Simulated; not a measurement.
A stack in vacuum: 3 layers of TiSe2, started at antiparallel, shifted by (2/3,1/3) (TiSe2 octahedral (1T); facing atoms over hollows or bridges).

Method: PBE+D3(BJ) (plane waves to 420 eV, PAW). Scalar-relativistic, without spin–orbit coupling; the runs are not spin-polarised. Its k-point mesh 15×15×1, Fermi–Dirac width 0.05 eV. A dipole correction is on.

Predict its spacing.


```
Property                                                               Result
-----------------------------------------------------------  ----------------
gap between facing atomic planes                                 2.95, 2.94 Å
step of the vacuum level across the stack (top less bottom)          +0.05 eV
work functions of the lower and upper faces                  5.30 and 5.35 eV
```
